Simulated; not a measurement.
## Gap of rocksalt CaO (Fm-3m) by level, hydrostatic pressure

```yaml
crystal:
  lattice:
    - [0.00000, 2.38357, 2.38357]
    - [2.38357, 0.00000, 2.38357]
    - [2.38357, 2.38357, 0.00000]
  atoms:
    - { symbol: Ca, position: [0.00000, 0.00000, 0.00000] }
    - { symbol: O, position: [0.50000, 0.50000, 0.50000] }
```

Geometry: cell and atoms relaxed with PBEsol, then loaded (compression positive). The program gave the bands at 2 levels on these cells.

| Level | gap at -6.60 GPa (eV) | gap unloaded (eV) | gap at 13.20 GPa (eV) |
|---|---|---|---|
| PBE | 3.663 | 3.648 | 3.591 |
| r2SCAN | 4.206 | 4.195 | 4.141 |

### Question
Do the levels agree better on the gap or on its shift under load?

### Answer
Loaded minus unloaded: PBE 0.015 and -0.057 eV; r2SCAN 0.011 and -0.054 eV. The unloaded gaps spread over 0.547 eV and the shifts over 0.004 eV, so the levels agree better on the shift. Adding the shifts of PBE to the unloaded gap of r2SCAN gives 4.210 and 4.138 eV, against 4.206 and 4.141 eV computed.

 Gaps are resolved to about 0.01 eV; the mean electron masses of the levels agree within half at each load. Every relaxation keeps the rocksalt phase, so a transition, a distortion that breaks the symmetry or fracture can't show.
